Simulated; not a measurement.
Consider a periodic stack without vacuum, fcc La (0 0 1) on Si0.75Ge0.25, ordered (0 0 1) (film strained to the substrate, faces as cut): substrate slab Ge5Si17, film La8, surface cells [[0, -1], [1, 0]] and [[0, -1], [2, 1]], film strained by +4.7 and +4.7 %, faces Si/Si and La/La as cut (like faces can put a slab off its formula). Its start:

```yaml
crystal:
  lattice:
    - [5.53257, 0.00000, -0.10640]
    - [0.00000, 5.53278, 0.20687]
    - [-2.33748, 1.90098, 24.09305]
  atoms:
    - { symbol: Ge, position: [0.06897, 0.07253, 0.19149] }
    - { symbol: Si, position: [0.57138, 0.57217, 0.19233] }
    - { symbol: Si, position: [0.73411, 0.40688, 0.01504] }
    - { symbol: Si, position: [0.22634, 0.90251, 0.01472] }
    - { symbol: Ge, position: [0.51007, 0.12433, 0.07761] }
    - { symbol: Si, position: [0.00927, 0.62609, 0.07451] }
    - { symbol: Si, position: [0.28957, 0.36118, 0.13354] }
    - { symbol: Si, position: [0.79360, 0.83794, 0.13339] }
    - { symbol: Ge, position: [0.18288, 0.96533, 0.42366] }
    - { symbol: Si, position: [0.68249, 0.46567, 0.42265] }
    - { symbol: Si, position: [0.84991, 0.30126, 0.24968] }
    - { symbol: Si, position: [0.35075, 0.78839, 0.24944] }
    - { symbol: Ge, position: [0.62687, 0.01956, 0.30740] }
    - { symbol: Si, position: [0.12787, 0.51944, 0.30752] }
    - { symbol: Si, position: [0.40716, 0.24825, 0.36534] }
    - { symbol: Si, position: [0.90583, 0.73596, 0.36525] }
    - { symbol: Si, position: [0.96237, 0.19767, 0.48142] }
    - { symbol: Si, position: [0.45902, 0.67397, 0.48149] }
    - { symbol: Ge, position: [0.73703, 0.90854, 0.53774] }
    - { symbol: Si, position: [0.23844, 0.40656, 0.54062] }
    - { symbol: Si, position: [0.51065, 0.12509, 0.60051] }
    - { symbol: Si, position: [0.01896, 0.62065, 0.60056] }
    - { symbol: La, position: [0.59219, 0.03769, 0.75323] }
    - { symbol: La, position: [0.09389, 0.53701, 0.75320] }
    - { symbol: La, position: [0.03695, 0.09840, 0.64735] }
    - { symbol: La, position: [0.54112, 0.59995, 0.64727] }
    - { symbol: La, position: [0.70496, 0.92815, 0.96878] }
    - { symbol: La, position: [0.20790, 0.42552, 0.96879] }
    - { symbol: La, position: [0.15097, 0.97688, 0.86399] }
    - { symbol: La, position: [0.65269, 0.47763, 0.86419] }
```

The start was prepared with a machine-learned potential, and the result is one local minimum, with the in-plane cell held and forces under 0.04 eV/Å; the film can end far from its bulk form.

All values below come from PBE (plane waves to 420 eV, PAW). Scalar-relativistic, without spin–orbit coupling; the runs are not spin-polarised; PBE gaps are too small against experiment. Its k-point mesh 6×6×1, Fermi–Dirac width 0.05 eV.

Question: Predict the relaxed interface.

Answer: interface area: 30.6 Å²
period: 23.33 Å
gaps between the outermost planes at the two interfaces: 1.09 and 1.09 Å
La–Si contacts across the interfaces within 1.22 times the sum of covalent radii: 24, mean 3.10 Å
Ge–La contacts across the interfaces within 1.22 times the sum of covalent radii: 4, mean 3.22 Å
estimate of the barrier: withheld, since the Fermi level falls at or inside a band of the host, which a slab this thin can't settle
